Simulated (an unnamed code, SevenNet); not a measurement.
## Chalcopyrite LiInTe₂: properties by level of theory

| level (code) | lattice parameter a (Å) | lattice parameter c (Å) |
|---|---|---|
| SevenNet-0 | 6.518 | 12.767 |
| PBEsol (unnamed code) | 6.416 | 12.590 |
| revPBE (unnamed code) | 6.617 | 12.944 |
| rVV10 (unnamed code) | 6.476 | 12.857 |
| HSE06 (unnamed code) | 6.474 | 12.661 |

Caveats: the revPBE cell is over a tenth larger in volume than the published one, in the same chalcopyrite structure; revPBE tends to overestimate lattice parameters. The unnamed code's density-functional and Hartree–Fock values are scalar-relativistic unless marked +SOC, with PAW data made under PBE.

Static lattice: no zero-point or thermal effects.

The unnamed code is an electronic-structure program.
